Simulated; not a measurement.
Start from SrO in the rock salt structure (space group Fm-3m, No. 225; a = 5.1949 Å). Axes: x, y, z lie along the cube axes.

Computed with DFT with PBE, PAW potentials and a 420 eV plane-wave cutoff, no spin-orbit coupling.

Before the change:

| Quantity | Result |
|---|---|
| Valence-band top at Γ | 0.00, 0.00, 0.00 eV |
| Shortest interatomic distance | 2.597 Å |

Perturbation: the cell is stretched by 0.50 % along z with no lateral relaxation, atoms relaxed at fixed cell.

Predict the new valence-band top at Γ.

The valence-band top at Γ (three highest levels, from the VBM) goes from 0.00, 0.00, 0.00 eV to 0.00, 0.00, -0.02 eV.

How does this affect the shortest interatomic distance?

The shortest interatomic distance is still 2.597 Å.

Estimate the effect on the stress.

The stress (xx, yy, zz, yz, xz, xy; compression positive) comes out as (-0.23, -0.23, -0.77, 0.00, 0.00, 0.00) GPa.

The levels and masses belong to the bands next to the band gap. The cells carry an imposed strain or load. Whether these cells are dynamically stable was not tested.
